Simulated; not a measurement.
**Sn under a change: Sn → W**

The reference is Sn in the diamond structure (space group Fd-3m, No. 227; a = 6.656 Å).

Now apply this change: full substitution Sn → W; the structure is relaxed again.

Level of theory: PBE/PAW, without spin-orbit coupling, earlier PAW set. k-mesh 14×14×14 (Γ-centred); smearing 0.05 eV (Fermi–Dirac), for the changed cell.

| quantity | base | changed | shift |
|---|---|---|---|
| volume per atom | 36.86 Å³ | 24.77 Å³ | -12.09 Å³ |
| density | 5.35 g/cm³ | 12.33 g/cm³ | +6.98 g/cm³ |
| lattice parameter a | 6.656 Å | 5.830 Å | -0.826 Å |
| space group | Fd-3m (No. 227) | Fd-3m (No. 227) | – |
| shortest interatomic distance | 2.882 Å | 2.524 Å | -0.358 Å |
| band gap | zero | zero | – |

Final structure:

```
W
1.0
    0.00000     2.91486     2.91486
    2.91486     0.00000     2.91486
    2.91486     2.91486     0.00000
W
2
Direct
  0.00000   0.00000   0.00000
  0.25000   0.25000   0.25000
```

Stability against distortions was not tested. As relaxed here, W is a hypothetical phase, not in the database extracts checked. The final runs are not spin-polarised. W has a high density of states at the Fermi level and may be magnetic at this level.
